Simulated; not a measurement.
A (0001) superlattice of 10 layers of MgO and 8 of ZnO (both in the wurtzite type), in-plane lattice that of GaN; the cell holds Mg10O18Zn8 (MgO held in this type, which need not be the stable form). The layers are 26.4 Å (MgO) and 21.5 Å (ZnO) thick, and the averaged potential energy of an electron has a slope of +2.1 MV/cm × e in MgO.

The numbers are results of PBE (plane waves to 420 eV, PAW), not measurements. Spin–orbit coupling is left out. Its k-point mesh 9×9×1, Fermi–Dirac width 0.01 eV.

What slope does periodicity ask of ZnO, and what drop builds up across MgO?

The potential must return over a period, so the slope in ZnO is −(+2.1) × 26.4 / 21.5 = -2.6 MV/cm × e if the steps at the two interfaces cancel; the supercell shows -2.4. The drop across MgO is 0.56 eV.
